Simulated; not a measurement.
Band-edge transport in semiconductors and insulators: MgSe (Fm-3m) under several functionals (unnamed code with spin-orbit coupling). The PBE cell:

```
MgSe
1.0
    0.00000     2.75411     2.75411
    2.75411     0.00000     2.75411
    2.75411     2.75411     0.00000
Mg Se
1 1
Direct
  0.00000   0.00000   0.00000
  0.50000   0.50000   0.50000
```

```json
[
 {"Functional": "PBE", "cell relaxed with": "PBE", "volume (Å³/atom)": "20.89", "band gap": "1.64 eV", "electron conductivity mass": "0.29 mₑ", "hole conductivity mass": "1.01 mₑ", "Seebeck coefficient, n-type 1e19 cm⁻³": "-241 μV/K"},
 {"Functional": "PBEsol", "cell relaxed with": "PBEsol", "volume (Å³/atom)": "20.23", "band gap": "1.64 eV", "electron conductivity mass": "0.29 mₑ", "hole conductivity mass": "0.95 mₑ", "Seebeck coefficient, n-type 1e19 cm⁻³": "-241 μV/K"},
 {"Functional": "r2SCAN", "cell relaxed with": "r2SCAN", "volume (Å³/atom)": "20.48", "band gap": "2.34 eV", "electron conductivity mass": "0.31 mₑ", "hole conductivity mass": "0.97 mₑ", "Seebeck coefficient, n-type 1e19 cm⁻³": "-246 μV/K"}
]
```

For the band gap, PBE gives 1.64 eV and r2SCAN 2.34 eV: PBE lies 30 % below.

The PBE and r2SCAN rows stand on cells whose volumes differ by 2.0 %, so the difference holds the effect of the cell as well as that of the functional.

Masses are for dilute carriers at 300 K, harmonic means over directions unless an axis is named. Seebeck coefficients are for the stated density at 300 K, with one relaxation time for all states and whether or not that doping can be reached.
